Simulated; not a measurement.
System: fluorite HgF₂. Method: PBEsol (PAW).

Run with plane-wave cutoff 500 eV, 12×12×12 k mesh, gaussian smearing 0.02 eV, scalar-relativistic PAW data made under PBE.

Computed at the level's own relaxed cell.

Estimate the volume per atom, equilibrium lattice constant a and band gap that the calculation returns.


- volume per atom = 14.16 Å³/atom
- equilibrium lattice constant a = 5.539 Å
- band gap = 0.80 eV (on the SCF k mesh)

Spin–orbit coupling is not included.

It cost very roughly 16 core-seconds of CPU time.
